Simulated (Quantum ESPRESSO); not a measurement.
Short convergence ladders for MoS2 (R3m, 3 atoms in the cell)

```yaml
crystal:
  lattice:
    - [1.60011, -0.92382, 6.51451]
    - [0.00000, 1.84765, 6.51451]
    - [-1.60011, -0.92382, 6.51451]
  atoms:
    - { symbol: Mo, position: [0.00234, 0.00234, 0.00234] }
    - { symbol: S, position: [0.41294, 0.41294, 0.41294] }
    - { symbol: S, position: [0.25330, 0.25330, 0.25330] }
```

Base method: PBE, GBRV 1.5 ultrasoft (PBE) pseudopotentials (plane waves; Quantum ESPRESSO 7.5).

Base settings: ecutwfc = 40 Ry; ecutrho = 320 Ry; occupations = smearing; smearing = fermi-dirac; degauss = 0.000734986 Ry; potentials = {Mo: mo_pbe_v1.uspp.F.UPF, S: s_pbe_v1.4.uspp.F.UPF}; K_POINTS = automatic 3 3 3 0 0 0; conv_thr = 1e-10 Ry; mixing_beta = 0.4.

The count of work is k-points × plane waves × bands × iterations; it is no time. Core times come from one kind of shared machine, to one figure; runs under 30 s give none.

**The plane-wave cutoff**

Moved along: ecutrho.

The mesh stays at the base's, so the ladder's end is converged at best in this setting alone.

Only quantities that move along the ladder and can be compared are tabulated; the gap is left out on so coarse a mesh.

| ecutwfc | free energy less the last step's (meV/atom) | pressure (GPa) | largest difference of a force vector from the last step's (eV/Å) | count of work / last |
|---|---|---|---|---|
| 14 Ry | 725.75 | -30.97 | 0.149 | 0.054 |
| 18 Ry | 186.75 | -3.43 | 0.027 | 0.082 |
| 22 Ry | 114.50 | -2.68 | 0.014 | 0.11 |
| 28 Ry | 29.16 | -2.12 | 0.005 | 0.16 |
| 36 Ry | 6.88 | -0.87 | 0.000 | 0.23 |
| 40 Ry | 6.27 | -0.90 | 0.001 | 0.27 |
| 48 Ry | 2.69 | -0.96 | 0.000 | 0.36 |
| 96 Ry | 0.00 | -0.85 | 0.000 | 1.0 |

Coarsest ecutwfc that holds the pressure within 0.5 GPa of the last step, with all finer ones: 36 Ry, at 0.23 of the last step's count of work; the step before is off by 1.3 GPa.

Coarsest ecutwfc that holds the free energy within 5 meV/atom: not settled: the last two steps still differ by 2.7 meV/atom, over half the tolerance, so the ladder does not show it.

Coarsest ecutwfc that holds the forces within 0.02 eV/Å of the last step, with all finer ones: 22 Ry, at 0.11 of the last step's count of work; the step before is off by 0.027 eV/Å.

Two neighbours can agree and both be off: 36 Ry and 40 Ry differ by 0.61 meV/atom in the free energy, yet both lie over 6 meV/atom from the last step.

At the lowest cutoff the pressure lies 30.1 GPa under the last step's, the usual sign of Pulay stress in an incomplete plane-wave basis.

**The cutoff for other potential files**

Level: DFT, PBE, plane waves, PSlibrary PAW (PBE, semicore) pseudopotentials.

In this ladder: pseudopotentials = {Mo: Mo.pbe-spn-kjpaw_psl.1.0.0.UPF, S: S.pbe-n-kjpaw_psl.1.0.0.UPF}. Moved along: ecutrho.

The second cell is the first with its lattice scaled by 0.98.

The mesh stays at the base's, so the ladder's end is converged at best in this setting alone.

Only quantities that move along the ladder and can be compared are tabulated; the gap is left out on so coarse a mesh.

| ecutwfc | free energy less the last step's (meV/atom) | energy of the compressed cell less the first (meV/atom) | pressure (GPa) | largest difference of a force vector from the last step's (eV/Å) | count of work / last | core time / last (rough) |
|---|---|---|---|---|---|---|
| 25 Ry | 965.55 | 23.80 | -34.75 | 0.117 | 0.12 | – |
| 30 Ry | 273.84 | 25.31 | -12.23 | 0.013 | 0.14 | 0.3 |
| 38 Ry | 48.58 | 26.91 | -1.90 | 0.004 | 0.21 | 0.2 |
| 55 Ry | 14.16 | 26.93 | -0.92 | 0.001 | 0.35 | 0.5 |
| 82 Ry | 3.05 | 26.84 | -0.58 | 0.000 | 0.64 | 1 |
| 110 Ry | 0.00 | 26.82 | -0.58 | 0.000 | 1.0 | 1 |

Coarsest ecutwfc that holds the free energy within 5 meV/atom: not settled: the last two steps still differ by 3.0 meV/atom, over half the tolerance, so the ladder does not show it.

Coarsest ecutwfc that holds the forces within 0.02 eV/Å of the last step, with all finer ones: 30 Ry, at 0.14 of the last step's count of work and about 0.3 of the last step's time; the step before is off by 0.12 eV/Å.

Coarsest ecutwfc that holds the pressure within 0.2 GPa of the last step, with all finer ones: 82 Ry; the step before is off by 0.34 GPa.

At the lowest cutoff the pressure lies 34.2 GPa under the last step's, the usual sign of Pulay stress in an incomplete plane-wave basis.

**The relaxed cell against the cutoff**

On MoS2 (R3m, 3 atoms in the cell): atoms on their sites.

In this ladder: calculation = vc-relax; tprnfor = default; tstress = default. Moved along: ecutrho.

The mesh stays at the base's, so the ladder's end is converged at best in this setting alone.

Only quantities that move along the ladder and can be compared are tabulated; the gap is left out on so coarse a mesh.

| ecutwfc | relaxed volume (Å³/atom) | relaxation steps | core time / last (rough) |
|---|---|---|---|
| 20 Ry | 18.950 | 4 | 0.04 |
| 28 Ry | 18.997 | 5 | 0.07 |
| 40 Ry | 21.663 | 14 | 0.3 |
| 80 Ry | 22.656 | 17 | 1 |

Coarsest ecutwfc that holds the relaxed volume within 0.113 Å³/atom: not settled: the last two steps still differ by 0.99 Å³/atom, over half the tolerance, so the ladder does not show it.

At the lowest cutoff the cell relaxes to a volume 16 % smaller than at the highest. MoS2 is layered, and PBE without a dispersion correction barely binds the layers. Their spacing is so soft that small errors in the stress, or the point at which the relaxation stops, can shift the volume a lot. These volumes are no guide to the real crystal's, nor to how fast a stiffer solid's volume converges.

On the base run: the starting cell comes from a database of computed structures (which also holds hypothetical and non-ambient phases and stackings), without a prior relaxation at this level. Its lattice was rescaled by up to half a per cent. One atom was moved a little off its site on purpose. In the base run, forces exceed 1 eV/Å.
